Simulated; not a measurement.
# Band edges of SrTiO₃ (Pm-3m) under uniaxial stress along [111]

Cell and atoms are relaxed with PBEsol to each stress (compression positive); bands and masses by PBEsol with spin-orbit coupling, rigid bands (plane waves, PAW). Strains are changes of length against the unloaded cell.

Space group Pm-3m (No. 221); a = b = c = 3.8911 Å, α = β = γ = 90.00°

```csv
atom,site,symmetry,x,y,z
Sr,1a,m-3m,0.0000,0.0000,0.0000
Ti,1b,m-3m,0.5000,0.5000,0.5000
O,3c,4/mm.m,0.0000,0.5000,0.5000
```

| stress (GPa) | strain [111] (%) | strain [1−10] (%) | gap (eV) | mean mₑ* |
|---|---|---|---|---|
| -2.00 | 0.71 | -0.17 | 1.816 | 0.67 |
| -1.00 | 0.35 | -0.09 | 1.828 | 0.66 |
| 0 | 0 | 0 | 1.837 | 0.65 |
| 1.00 | -0.35 | 0.09 | 1.831 | 0.66 |
| 2.00 | -0.69 | 0.17 | 1.823 | 0.68 |

[111] is the direction of the load; [11−2] strains as [1−10]. Masses are conductivity masses at 300 K in electron masses, harmonic means over x, y and z.

Q: From the two loads next to zero, find the Young modulus and the ratio of transverse to axial strain.

A: Between -1.00 and 1.00 GPa the strain along [111] changes by -0.70 % and that along [1−10] by 0.18 %. The modulus is 2.00/0.0070 = 290 GPa and the ratio of the strains 0.26 (PBEsol, atoms relaxed).

Q: How fast does the gap move on either side of zero load?

A: Under tension, (1.816 − 1.837) eV over -2.00 GPa = 10 meV/GPa, or about -3.0 eV per unit strain; under compression, (1.823 − 1.837) eV over 2.00 GPa = -7 meV/GPa, or about 2.0 eV per unit strain. The two slopes part by 17 meV/GPa; gaps are resolved to about 0.01 eV, which allows 10 meV/GPa, so they differ, even in sign: the gap has a turning point near zero load.

Masses are those of dilute carriers in rigid bands with one relaxation time, without polarons. Third decimals of gaps are kept for the arithmetic. Every relaxation keeps the starting phase (space group R-3m under this load), so a transition, a distortion that breaks the symmetry or fracture can't show.
